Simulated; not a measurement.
Pair distribution function (O-Ti) of PbTiO3 (tetragonal perovskite), cell Ti18Pb18O54, with the crystal as the starting point [in the run: it stayed crystalline; mean temperature 553 K (target 540 K); density 7.05 g/cm³, volume +13 % from the start crystal's; cell edges -1, -1, +15 % from the start crystal's; besides heat or pressure, so large a change may be the level's miss, or another phase or state; Γ point only, which a denser mesh shifts by -0.1 GPa in pressure and 0.02 eV/Å in forces], from MD at 553 K. Level of theory: PBE (plane waves, PAW). Volume per atom 14.27 Å³, mean pressure 0.3 GPa.

(r (Å), g(r)): (1.06, 0.00); (1.10, 0.00); (1.14, 0.00); (1.18, 0.00); (1.22, 0.00); (1.26, 0.00); (1.30, 0.00); (1.34, 0.00); (1.38, 0.00); (1.42, 0.00); (1.46, 0.00); (1.50, 0.00); (1.54, 0.00); (1.58, 0.00); (1.62, 0.09); (1.66, 0.76); (1.70, 2.98); (1.74, 5.13); (1.78, 4.31); (1.82, 3.03); (1.86, 3.58); (1.90, 5.52); (1.94, 7.62); (1.98, 8.07); (2.02, 7.26); (2.06, 5.58); (2.10, 3.79); (2.14, 2.27); (2.18, 1.40); (2.22, 0.70); (2.26, 0.36); (2.30, 0.14); (2.34, 0.08); (2.38, 0.01); (2.42, 0.01); (2.46, 0.01); (2.50, 0.00); (2.54, 0.00); (2.58, 0.01); (2.62, 0.01); (2.66, 0.03); (2.70, 0.07); (2.74, 0.09); (2.78, 0.18); (2.82, 0.21); (2.86, 0.30); (2.90, 0.36); (2.94, 0.37); (2.98, 0.46); (3.02, 0.54); (3.06, 0.52); (3.10, 0.51); (3.14, 0.34); (3.18, 0.35); (3.22, 0.27); (3.26, 0.17); (3.30, 0.13); (3.34, 0.11); (3.38, 0.05); (3.42, 0.03); (3.46, 0.01); (3.50, 0.00); (3.54, 0.00); (3.58, 0.00); (3.62, 0.00); (3.66, 0.00); (3.70, 0.01); (3.74, 0.01); (3.78, 0.03); (3.82, 0.07); (3.86, 0.08); (3.90, 0.18); (3.94, 0.29); (3.98, 0.46); (4.02, 0.62); (4.06, 0.89); (4.10, 1.23); (4.14, 1.53); (4.18, 2.06); (4.22, 2.46); (4.26, 2.83); (4.30, 3.15); (4.34, 3.32); (4.38, 3.06); (4.42, 2.83); (4.46, 2.41); (4.50, 2.08); (4.54, 1.73); (4.58, 1.43); (4.62, 1.30)

### Question
From the above, determine where the first shell ends and the number of neighbours in it.

### Answer
g is nil from 2.4 to 2.6 Å, so any cut there serves; 1.7 Ti round each O and 5.0 O round each Ti in the shell, from n = 4πρ∫r²g(r)dr.
